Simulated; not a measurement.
Start of a relaxation of (Al,Ga,In)As alloy cell Al3Ga4InAs8 (zinc blende start), prepared with a machine-learned potential:

```yaml
crystal:
  lattice:
    - [-5.79994, 5.80023, 5.80010]
    - [5.79992, -5.79997, 5.79982]
    - [5.79989, 5.79991, -5.79984]
  atoms:
    - { symbol: In, position: [0.99996, 0.25228, 0.74920] }
    - { symbol: Al, position: [0.00001, 0.50204, 0.49990] }
    - { symbol: Ga, position: [0.99957, 0.74942, 0.25272] }
    - { symbol: Al, position: [0.25494, 0.99994, 0.74994] }
    - { symbol: In, position: [0.99994, 0.99998, 0.00228] }
    - { symbol: Ga, position: [0.25054, 0.24764, 0.50088] }
    - { symbol: Al, position: [0.25051, 0.50433, 0.25415] }
    - { symbol: Ga, position: [0.49704, 0.74922, 0.74628] }
    - { symbol: Ga, position: [0.25432, 0.75330, 0.99979] }
    - { symbol: Al, position: [0.49620, 0.99551, 0.49621] }
    - { symbol: Ga, position: [0.50311, 0.25002, 0.25129] }
    - { symbol: Ga, position: [0.74804, 0.49909, 0.74607] }
    - { symbol: Ga, position: [0.50355, 0.50128, 0.00196] }
    - { symbol: Al, position: [0.74305, 0.74473, 0.49508] }
    - { symbol: Al, position: [0.74767, 0.99757, 0.25068] }
    - { symbol: Ga, position: [0.75074, 0.25389, 0.00320] }
    - { symbol: As, position: [0.26470, 0.51376, 0.01590] }
    - { symbol: As, position: [0.24767, 0.74833, 0.74752] }
    - { symbol: As, position: [0.25172, 0.99967, 0.50039] }
    - { symbol: As, position: [0.49811, 0.24935, 0.99973] }
    - { symbol: As, position: [0.26533, 0.26608, 0.26397] }
    - { symbol: As, position: [0.49973, 0.50155, 0.75117] }
    - { symbol: As, position: [0.50057, 0.75093, 0.49955] }
    - { symbol: As, position: [0.73483, 0.99920, 0.00072] }
    - { symbol: As, position: [0.50168, 0.00155, 0.25272] }
    - { symbol: As, position: [0.73310, 0.24699, 0.74771] }
    - { symbol: As, position: [0.75220, 0.50085, 0.49944] }
    - { symbol: As, position: [0.00029, 0.73538, 0.00122] }
    - { symbol: As, position: [0.75118, 0.75170, 0.25114] }
    - { symbol: As, position: [0.99995, 0.98369, 0.73370] }
    - { symbol: As, position: [0.99839, 0.25065, 0.48343] }
    - { symbol: As, position: [0.00133, 0.50008, 0.25207] }
```

These are PBE (plane waves to 420 eV, PAW) values and carry that method's errors. Spin–orbit coupling is left out. Its k-point mesh 3×3×3, Fermi–Dirac width 0.01 eV.

Held fixed: nothing of the cell; free forces relaxed under 0.03 eV/Å.

Problem. What does it relax into, and how much energy is released?

Solution. The energy falls by 0.052 eV, and the end has space group P1.

```yaml
crystal:
  lattice:
    - [-5.79468, 5.79247, 5.79403]
    - [5.79314, -5.79006, 5.79008]
    - [5.79321, 5.78859, -5.79162]
  atoms:
    - { symbol: In, position: [0.99974, 0.25181, 0.74724] }
    - { symbol: Al, position: [0.00003, 0.50108, 0.49779] }
    - { symbol: Ga, position: [0.99981, 0.74717, 0.25133] }
    - { symbol: Al, position: [0.25265, 0.99717, 0.74711] }
    - { symbol: In, position: [0.00009, 0.99852, 0.00190] }
    - { symbol: Ga, position: [0.25425, 0.25237, 0.50142] }
    - { symbol: Al, position: [0.25533, 0.50724, 0.25705] }
    - { symbol: Ga, position: [0.49562, 0.74860, 0.74830] }
    - { symbol: Ga, position: [0.25434, 0.75161, 0.00267] }
    - { symbol: Al, position: [0.49552, 0.99797, 0.49818] }
    - { symbol: Ga, position: [0.50452, 0.25274, 0.25286] }
    - { symbol: Ga, position: [0.74607, 0.49745, 0.74867] }
    - { symbol: Ga, position: [0.50435, 0.50264, 0.00279] }
    - { symbol: Al, position: [0.74677, 0.74415, 0.49443] }
    - { symbol: Al, position: [0.74595, 0.99821, 0.24738] }
    - { symbol: Ga, position: [0.74460, 0.25194, 0.00191] }
    - { symbol: As, position: [0.26402, 0.51169, 0.01399] }
    - { symbol: As, position: [0.24766, 0.74774, 0.74849] }
    - { symbol: As, position: [0.24929, 0.99908, 0.49841] }
    - { symbol: As, position: [0.49603, 0.24989, 0.99988] }
    - { symbol: As, position: [0.26457, 0.26462, 0.26202] }
    - { symbol: As, position: [0.50016, 0.50231, 0.75233] }
    - { symbol: As, position: [0.50325, 0.75376, 0.50299] }
    - { symbol: As, position: [0.73562, 0.99937, 0.99844] }
    - { symbol: As, position: [0.50097, 0.00228, 0.25307] }
    - { symbol: As, position: [0.73474, 0.24693, 0.74871] }
    - { symbol: As, position: [0.75249, 0.50004, 0.50096] }
    - { symbol: As, position: [0.00013, 0.73560, 0.00051] }
    - { symbol: As, position: [0.75145, 0.75119, 0.24995] }
    - { symbol: As, position: [0.99988, 0.98551, 0.73533] }
    - { symbol: As, position: [0.99933, 0.25006, 0.48358] }
    - { symbol: As, position: [0.00078, 0.49924, 0.25032] }
```
